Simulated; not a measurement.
We consider rock-salt LaN, described by RPBE (PAW).

Settings: plane-wave cutoff 520 eV, 12×12×12 k mesh, Fermi–Dirac smearing 0.01 eV, scalar-relativistic PAW data made under PBE.

The cell is scaled about its equilibrium volume:

```json
[
 {"V (Å³/atom)": "17.964", "P (GPa)": "8.01", "smallest gap on the k mesh (eV)": "0.000"},
 {"V (Å³/atom)": "18.346", "P (GPa)": "5.13", "smallest gap on the k mesh (eV)": "0.076"},
 {"V (Å³/atom)": "18.728", "P (GPa)": "2.46", "smallest gap on the k mesh (eV)": "0.017"},
 {"V (Å³/atom)": "19.110", "P (GPa)": "0.02", "smallest gap on the k mesh (eV)": "0.122"},
 {"V (Å³/atom)": "19.493", "P (GPa)": "-2.19", "smallest gap on the k mesh (eV)": "0.219"},
 {"V (Å³/atom)": "19.875", "P (GPa)": "-4.18", "smallest gap on the k mesh (eV)": "0.310"},
 {"V (Å³/atom)": "20.257", "P (GPa)": "-5.97", "smallest gap on the k mesh (eV)": "0.384"}
]
```

Spin–orbit coupling is not included; it can close the smallest gap of 0.12 eV.
